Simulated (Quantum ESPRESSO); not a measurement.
## Input and output of a self-consistent single point for AlN (F-43m, 2 atoms in the cell) (Quantum ESPRESSO)

Method of the run: LDA (PZ), GBRV 1.5 ultrasoft (LDA) pseudopotentials (plane waves; Quantum ESPRESSO).

The input file:

```fortran
&control
 calculation = 'scf'
 prefix = 'AlN'
 outdir = './tmp/'
 pseudo_dir = './'
 verbosity = 'high'
 tprnfor = .true.
 tstress = .true.
/
&system
 ibrav = 0
 nat = 2
 ntyp = 2
 ecutwfc = 40
 ecutrho = 200
 occupations = 'fixed'
 nbnd = 6
/
&electrons
 conv_thr = 1.0e-11
 mixing_beta = 0.3
/
ATOMIC_SPECIES
Al    26.9815  al_lda_v1.uspp.F.UPF
N     14.0070  n_lda_v1.2.uspp.F.UPF
CELL_PARAMETERS angstrom
   0.0000000000     2.2359740000     2.2359740000
   2.2359740000     0.0000000000     2.2359740000
   2.2359740000     2.2359740000     0.0000000000
ATOMIC_POSITIONS angstrom
Al    0.0000000000    0.0000000000    0.0000000000
N     3.3539610000    3.3539610000    3.3539610000
K_POINTS automatic
13 13 13  0 0 0
```

The program printed (abridged):

```
     Message from routine setup:
     using ibrav=0 with symmetry is DISCOURAGED, use correct ibrav instead
     G-vector sticks info
     --------------------
     sticks:   dense  smooth     PW     G-vecs:    dense   smooth      PW
     Sum         499     385    127                 7239     5065     965

     bravais-lattice index     =            0
     lattice parameter (alat)  =       5.9756  a.u.
     unit-cell volume          =     150.8783 (a.u.)^3
     number of atoms/cell      =            2
     number of atomic types    =            2
     number of electrons       =         8.00
     number of Kohn-Sham states=            6
     kinetic-energy cutoff     =      40.0000  Ry
     charge density cutoff     =     200.0000  Ry
     scf convergence threshold =      1.0E-11
     mixing beta               =       0.3000
     number of iterations used =            8  plain     mixing
     Exchange-correlation= SLA  PZ   NOGX NOGC
                           (   1   1   0   0   0   0   0)

     crystal axes: (cart. coord. in units of alat)
               a(1) = (   0.000000   0.707107   0.707107 )
               a(2) = (   0.707107   0.000000   0.707107 )
               a(3) = (   0.707107   0.707107   0.000000 )

     reciprocal axes: (cart. coord. in units 2 pi/alat)
               b(1) = ( -0.707107  0.707107  0.707107 )
               b(2) = (  0.707107 -0.707107  0.707107 )
               b(3) = (  0.707107  0.707107 -0.707107 )

     ./al_lda_v1.uspp.F.UPF
     Pseudo is Ultrasoft + core correction, Zval =  3.0
     Using radial grid of  893 points,  3 beta functions with:
     Q(r) pseudized with  8 coefficients,  rinner =    0.900   0.900   0.900
                                                       0.900   0.900

     ./n_lda_v1.2.uspp.F.UPF
     Pseudo is Ultrasoft + core correction, Zval =  5.0
     Using radial grid of  729 points,  4 beta functions with:
     Q(r) pseudized with  8 coefficients,  rinner =    0.900   0.900   0.900

     atomic species   valence    mass     pseudopotential
     Al                3.00    26.98150     Al( 1.00)
     N                 5.00    14.00700     N ( 1.00)

     24 Sym. Ops. (no inversion) found

   Cartesian axes

     site n.     atom                  positions (alat units)
         1        Al     tau(   1) = (   0.0000000   0.0000000   0.0000000  )
         2        N      tau(   2) = (   1.0606602   1.0606602   1.0606602  )

   Crystallographic axes

     site n.     atom                  positions (cryst. coord.)
         1        Al     tau(   1) = (  0.0000000  0.0000000  0.0000000  )
         2        N      tau(   2) = (  0.7500000  0.7500000  0.7500000  )

     number of k points=    84
                       cart. coord. in units 2pi/alat
        k(    1) = (   0.0000000   0.0000000   0.0000000), wk =   0.0009103
        k(    2) = (   0.0543928   0.0543928  -0.0543928), wk =   0.0072827
        k(    3) = (   0.1087857   0.1087857  -0.1087857), wk =   0.0072827
   [... 81 lines left out ...]

     Dense  grid:     7239 G-vectors     FFT dimensions: (  27,  27,  27)

     Smooth grid:     5065 G-vectors     FFT dimensions: (  25,  25,  25)

     Initial potential from superposition of free atoms

     starting charge       7.9978, renormalised to       8.0000

     Self-consistent Calculation

     iteration #  1     ecut=    40.00 Ry     beta= 0.30
     Davidson diagonalization with overlap

---- Real-time Memory Report at c_bands before calling an iterative solver
            50 MiB given to the printing process from OS
            14 MiB allocation reported by mallinfo(arena+hblkhd)
------------------
     ethr =  1.00E-02,  avg # of iterations =  3.2

     total energy              =     -26.93996212 Ry
     estimated scf accuracy    <       0.59644866 Ry

     iteration #  2     ecut=    40.00 Ry     beta= 0.30
     Davidson diagonalization with overlap

---- Real-time Memory Report at c_bands before calling an iterative solver
            58 MiB given to the printing process from OS
            22 MiB allocation reported by mallinfo(arena+hblkhd)
------------------
     ethr =  7.46E-03,  avg # of iterations =  1.9

     total energy              =     -27.00968393 Ry
     estimated scf accuracy    <       0.03260676 Ry

     iteration #  3     ecut=    40.00 Ry     beta= 0.30
     Davidson diagonalization with overlap

---- Real-time Memory Report at c_bands before calling an iterative solver
            58 MiB given to the printing process from OS
            22 MiB allocation reported by mallinfo(arena+hblkhd)
------------------
     ethr =  4.08E-04,  avg # of iterations =  2.8

     total energy              =     -27.01315153 Ry
     estimated scf accuracy    <       0.00718730 Ry

   [... 9 blocks of this kind left out ...]

     iteration # 13     ecut=    40.00 Ry     beta= 0.30
     Davidson diagonalization with overlap

---- Real-time Memory Report at c_bands before calling an iterative solver
            59 MiB given to the printing process from OS
            23 MiB allocation reported by mallinfo(arena+hblkhd)
------------------
     ethr =  3.21E-13,  avg # of iterations =  2.0

     total energy              =     -27.01342112 Ry
     estimated scf accuracy    <          4.4E-11 Ry

     iteration # 14     ecut=    40.00 Ry     beta= 0.30
     Davidson diagonalization with overlap

---- Real-time Memory Report at c_bands before calling an iterative solver
            59 MiB given to the printing process from OS
            23 MiB allocation reported by mallinfo(arena+hblkhd)
------------------
     ethr =  3.21E-13,  avg # of iterations =  2.0

     End of self-consistent calculation

          k = 0.0000 0.0000 0.0000 (   645 PWs)   bands (ev):

    -8.5228   5.9545   5.9545   5.9545   9.5442  17.5176

     occupation numbers
     1.0000   1.0000   1.0000   1.0000   0.0000   0.0000

          k = 0.0544 0.0544-0.0544 (   630 PWs)   bands (ev):

    -8.4405   5.4403   5.9222   5.9222   9.9720  17.2822

     occupation numbers
     1.0000   1.0000   1.0000   1.0000   0.0000   0.0000

   [... 82 blocks of this kind left out ...]

     highest occupied, lowest unoccupied level (ev):     5.9545    9.2231

!    total energy              =     -27.01342112 Ry
     estimated scf accuracy    <          7.5E-13 Ry

     The total energy is the sum of the following terms:
     one-electron contribution =      -1.76144046 Ry
     hartree contribution      =       5.72559615 Ry
     xc contribution           =      -9.68440855 Ry
     ewald contribution        =     -21.29316825 Ry

     convergence has been achieved in  14 iterations

     Forces acting on atoms (cartesian axes, Ry/au):

     atom    1 type  1   force =     0.00000000    0.00000000    0.00000000
     atom    2 type  2   force =     0.00000000    0.00000000    0.00000000

     Total force =     0.000000     Total SCF correction =     0.000000

          total   stress  (Ry/bohr**3)                   (kbar)     P=     -150.22
  -0.00102120  -0.00000000  -0.00000000         -150.22       -0.00       -0.00
  -0.00000000  -0.00102120  -0.00000000           -0.00     -150.22       -0.00
  -0.00000000  -0.00000000  -0.00102120           -0.00       -0.00     -150.22

   JOB DONE.
```

The run converged in 14 iterations.

The starting cell comes from a database of computed structures (which also holds hypothetical and non-ambient phases and stackings), without a prior relaxation at this level. Its lattice was rescaled by a random factor within 2.5 % of one. With a pressure of about -15 GPa the cell is away from its equilibrium volume at this level.
